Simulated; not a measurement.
**Amorphous Si₄₈**

The cell was made by melting and quenching with the CHGNet potential and then relaxed with DFT. It is the lowest in DFT energy of 2 quenches. It is a model cell: composition and starting density were chosen by hand, and all elements were melted together. No dispersion term was used. It was annealed in between by ab initio MD, 121 steps of 2.0 fs from 1045 K.

All values below come from PBE, scalar-relativistic without spin-orbit coupling (plane waves to 420 eV, PAW). Geometry, pressure, stress and energy are those of the PBE run. Its sampling: a 2×2×2 Γ-centred mesh; Fermi-Dirac width 0.05 eV; no spin polarisation. The levels at the Fermi energy are partly filled. A closed spacing in one fast-quenched cell at PBE doesn't show the material to be a metal.

| Item | Result |
|---|---|
| Number of atoms in the cell | 48 |
| Density (volume relaxed, without dispersion) | 2.34 g/cm³ |
| Volume per atom | 134.5 bohr³ |
| Pressure on a 2×2×2 Γ-centred mesh | 0.01 GPa |
| Largest force and stress component on that mesh (the relaxation ran on one k-point at (1/4, 1/4, 1/4)) | 0.32 eV/Å and 1.6 GPa |
| Energy relative to silicon (lowest mix at this level among the phases computed, not always the ambient ones) | 30.1 kJ/mol of atoms |
| Gap on a 2×2×2 Γ-centred mesh (PBE) | within the smearing (under twice its width) |

Cut-offs for bonds: Si-Si 2.72 Å.

```yaml
Mean coordination of Si: 4.08 (2 with 3, 40 with 4, 6 with 5)
Mean Si-Si bond: 2.404 Å (spread 0.066 Å, 98 counted)
Bond angle at Si: mean 107.6°, spread 17.8°
```

Its density started from a set value of 2.40 g/cm³. Cooling (nominally 230 K/ps over its main leg) ran many orders faster than in experiment, which tends to leave more defects and strain. One small periodic cell is one sample of the glass; other quenches scatter about these values. The volume was free in the relaxation, at fixed shape. Stress components on the final sampling reach 1.6 GPa. On a 2×2×2 Γ-centred mesh force components of up to 0.32 eV/Å stay, since the relaxation ran on one k-point at (1/4, 1/4, 1/4).
